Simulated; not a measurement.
We consider chalcopyrite LiInTe2, described by PBE-D4 (plane waves, PAW).

Settings: plane-wave cutoff 520 eV, 8×8×8 k mesh, Fermi–Dirac smearing 0.01 eV, scalar-relativistic PAW data made under PBE.

A third-order Birch–Murnaghan fit to the energies gives V0 = 32.128 Å³/atom, B0 = 27.7 GPa, B′ = 4.6.

```tsv
V (Å³/atom)	P (GPa)
30.843	?
31.485	0.587
32.128	0.001
32.771	?
33.413	?
```

Task: Estimate the withheld pressures from this fit; the answers are the runs' own values.

Result: 
- 30.843, P (GPa): 1.243
- 32.771, P (GPa): -0.528
- 33.413, P (GPa): -0.992

The formula P = (3/2) B0 (x^(7/3) − x^(5/3)) [1 + (3/4)(B′ − 4)(x^(2/3) − 1)] with x = V0/V meets the computed pressures within 0.01 GPa when these rounded values are put in.

Shape and atoms are relaxed at each volume.

Note: the bulk modulus comes from volumes at which shape and atoms were relaxed.

Spin–orbit coupling is not included.

The computed numbers hold no vibrational or temperature effects.
